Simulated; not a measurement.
Consider the energy of the reaction as written. Reaction: 1/2 cell B + La (P6₃/mmc) → cell A. Negative: the products are lower in energy.

Cell A: a slab of composition La2Al14 built on Al (fcc, Fm-3m) (111), with 14 atoms on that crystal's sites, 16 atoms, oblique cell of 5.71 × 2.86 Å (14.1 Å²), symmetry P2/m, 19.1 Å thick under 16 Å of vacuum, in-plane vectors held at the crystal's; planes from bottom to top: La | Al × 2 | Al2 × 5 | Al × 2 | La; foreign atoms: two times La bound to 2 Al at 3.08 Å; spin state with PBE: run without spin, k-point mesh 9×18×1.
```
Al7La
1.0
    5.71499     0.00000     0.00000
    1.42875     2.47466     0.00000
    0.00000     0.00000    35.42375
Al La
14 2
Cartesian
  0.23569  -0.13608  10.89064
  1.45931   0.80724  13.15172
  5.71668   1.64880  15.35024
  0.00000   0.00000  17.71188
  1.42706   0.82586  20.07351
  5.68443   1.66742  22.27203
 -0.23569   0.13608  24.53311
  3.11900  -0.15098  10.41176
  4.26629   0.83641  12.93584
  2.88144   1.63595  15.40095
  2.85750   0.00000  17.71188
  4.26230   0.83871  20.02280
  2.87746   1.63825  22.48792
  2.59600   0.15098  25.01199
  0.39387   1.42237  27.25688
  6.74987   1.05229   8.16687
```

Cell B: a slab of Al (fcc, Fm-3m) cut along (111), 30 atoms, hexagonal cell of 5.71 Å (28.3 Å²), symmetry P-3m1, 18.9 Å thick under 17 Å of vacuum, in-plane vectors held at the crystal's; planes from bottom to top: La | Al | Al3 | Al4 × 5 | Al3 | Al | La; Al missing from the crystal's sites; added, foreign or displaced atoms, above the top plane and below the bottom plane: two times Al bound to 6 Al at 3.04 Å; two times La bound to 3 Al at 3.02 Å; spin state with PBE: run without spin, k-point mesh 9×9×1.
```xyz
30
Lattice="5.7150 0.0000 0.0000 2.8575 4.9493 0.0000 0.0000 0.0000 35.4238" Properties=species:S:1:pos:R:3 pbc="T T T"
Al     0.0171     0.0099    10.7782
Al     1.4287     0.8249    13.0483
Al     5.7194     1.6472    15.3885
Al     0.0000     0.0000    17.7119
Al     1.4287     0.8249    20.0712
Al     5.6868     1.6661    22.3700
Al    -0.0171    -0.0099    24.6456
Al     1.4287     2.4550    10.7782
Al     2.8857     3.2833    13.0537
Al     7.1437     4.1244    15.3526
Al     1.4287     2.4747    17.7119
Al     2.8531     3.3021    20.0352
Al     7.1437     4.1244    22.3755
Al     1.4287     2.4944    24.6456
Al     2.8404     0.0099    10.7782
Al     4.2862     0.8575    13.0537
Al     2.8531     1.6472    15.3885
Al     2.8575     0.0000    17.7119
Al     4.2862     0.8198    20.0352
Al     2.8857     1.6661    22.3700
Al     2.8746    -0.0099    24.6456
Al     4.2862     2.4747     9.7459
Al     5.6868     3.2833    13.0537
Al     4.2862     4.1295    15.3885
Al     4.2862     2.4747    17.7119
Al     5.7194     3.3021    20.0352
Al     4.2862     4.0918    22.3700
Al     4.2862     2.4747    25.6779
La     1.4287     0.8249    27.1606
La     7.1437     4.1244     8.2631
```

Reference: La (P6₃/mmc), 4 atoms in the cell, k-point mesh 18×18×6 on the run's own vectors. Conventional cell: a = b = 3.769 Å, c = 12.113 Å, α = β = 90.00°, γ = 120.00°.

Plane-wave PAW calculations with the program, its default PAW set, cutoff 420 eV, 500 eV for r2SCAN. The structures are at rest with PBE, within the held lattices; other levels are single points on them. Neutral cells; Fermi-Dirac smearing of at most 0.10 eV in the solids, energies taken to zero width. The lattices are those relaxed with PBE or held as stated, so at other levels the solids can be strained, which adds to the spread. Larger cells are relaxed from a start prepared with the learned potential CHGNet till forces fall under 0.03 eV/Å, which some starts already meet. A dispersion term (D3(BJ), or D4 for r2SCAN) was computed beside these levels and is taken off wherever the name lacks it. Nuclei at rest; no vibrational terms. The structures are the rest points that the relaxations reached, not proven lowest. Spin-orbit coupling is left out. No correction for cell size. Cell A has symmetry P2/m and got no random move, so less symmetric positions, which may lie lower, weren't tried. Cell B has symmetry P-3m1 and got no random move, so less symmetric positions, which may lie lower, weren't tried.

**Question.** What value does PBE give?

**Answer.** 0.55 eV, for 1/2 cell B + La (P6₃/mmc) → cell A.

**Question.** How does the value move with the functional?

**Answer.** 
```csv
Level,value (eV),less PBE
r2SCAN,0.49,-0.06
```

The levels span 0.06 eV, from r2SCAN (0.49) to PBE (0.55).
